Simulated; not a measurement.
The structure below was relaxed with PBEsol-D3(BJ) (PAW; 420 eV plane waves; no spin-orbit coupling), earlier PAW set.

Space group P-3m1 (No. 164); a = 4.0641 Å, b = 4.0641 Å, c = 9.5501 Å, α = 90.00°, β = 90.00°, γ = 120.00°

```
atom  site  symmetry       x       y       z
----  ----  --------  ------  ------  ------
Se      2d       3m.  0.6667  0.3333  0.1356
Bi      2d       3m.  0.3333  0.6667  0.3010
Se      1b      -3m.  0.0000  0.0000  0.5000
```

Question: Write out a cell with all atoms.

Answer: 
```cif
data_Bi2Se3
_chemical_formula_sum 'Se3 Bi2'
_space_group_name_H-M_alt 'P 1'
_space_group_IT_number 1
_cell_length_a 4.06413
_cell_length_b 4.06413
_cell_length_c 9.55009
_cell_angle_alpha 90.000
_cell_angle_beta 90.000
_cell_angle_gamma 120.000
loop_
_space_group_symop_operation_xyz
  'x, y, z'
loop_
_atom_site_label
_atom_site_type_symbol
_atom_site_fract_x
_atom_site_fract_y
_atom_site_fract_z
_atom_site_occupancy
Se1 Se 0.66667 0.33333 0.13563 1
Bi1 Bi 0.33333 0.66667 0.30099 1
Se2 Se 0.00000 0.00000 0.50000 1
Bi2 Bi 0.66667 0.33333 0.69901 1
Se3 Se 0.33333 0.66667 0.86437 1
```
This is the conventional cell.

No phonon test of stability was made. The cell was made from Bi2Se3 in the Bi2Te3 type structure (space group R-3m, No. 166) by this change: the layers are restacked (one layer a cell, next layer not shifted, start P-3m1; a/√3 is a third of the long diagonal of a hexagonal layer's cell, and shifts in brackets are in units of the in-plane vectors) and relaxed.
